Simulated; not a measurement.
Related cells compared by their band gap.

Cell A: C (T-carbon, Fd-3m: a C4 tetrahedron on each site of the diamond lattice, not diamond itself), 8 atoms in the cell; this is a structure built by hand that this text hasn't matched to a measured one, k-point mesh 8×8×8 on the run's own vectors.
```yaml
crystal:
  lattice:
    - [0.00000, 3.75681, 3.75681]
    - [3.75681, 0.00000, 3.75681]
    - [3.75681, 3.75681, 0.00000]
  atoms:
    - { symbol: C, position: [0.57054, 0.57054, 0.57054] }
    - { symbol: C, position: [0.28837, 0.57054, 0.57054] }
    - { symbol: C, position: [0.57054, 0.57054, 0.28837] }
    - { symbol: C, position: [0.57054, 0.28837, 0.57054] }
    - { symbol: C, position: [0.96163, 0.67946, 0.67946] }
    - { symbol: C, position: [0.67946, 0.67946, 0.67946] }
    - { symbol: C, position: [0.67946, 0.67946, 0.96163] }
    - { symbol: C, position: [0.67946, 0.96163, 0.67946] }
```

Cell B: Ge (hypothetical, in the T-carbon structure, Fd-3m; not ordinary germanium), 8 atoms in the cell, k-point mesh 6×6×6 on the run's own vectors.
```yaml
crystal:
  lattice:
    - [0.00000, 6.45467, 6.45467]
    - [6.45467, 0.00000, 6.45467]
    - [6.45467, 6.45467, 0.00000]
  atoms:
    - { symbol: Ge, position: [0.67843, 0.67843, 0.96472] }
    - { symbol: Ge, position: [0.67843, 0.67843, 0.67843] }
    - { symbol: Ge, position: [0.67843, 0.96472, 0.67843] }
    - { symbol: Ge, position: [0.96472, 0.67843, 0.67843] }
    - { symbol: Ge, position: [0.57157, 0.57157, 0.57157] }
    - { symbol: Ge, position: [0.57157, 0.57157, 0.28528] }
    - { symbol: Ge, position: [0.57157, 0.28528, 0.57157] }
    - { symbol: Ge, position: [0.28528, 0.57157, 0.57157] }
```

All numbers come from an electronic-structure code, plane waves with PAW, its PAW set soft_1, cutoff 420 eV. The structures are at rest with PBE. Neutral cells; Fermi-Dirac smearing of at most 0.05 eV in the solids, energies taken to zero width. Cells are local rest points, mostly with their start's symmetry. Spin-orbit coupling is left out. A dispersion term ran beside these levels; it doesn't touch the electrons. Gaps are highest filled to lowest empty Kohn-Sham level on the run's k-point mesh, states of defects and surfaces included; edges off the mesh make the true gap smaller, and under 0.08 eV counts as none; a gap is called direct where the least direct separation is within 0.02 eV of it.

### Question
Predict the band gap (eV) of each cell with PBE.

### Answer
```
system            PBE
------  -------------
A       2.28 (direct)
B                none
```

With PBE the value of A exceeds that of B by 2.28 eV.
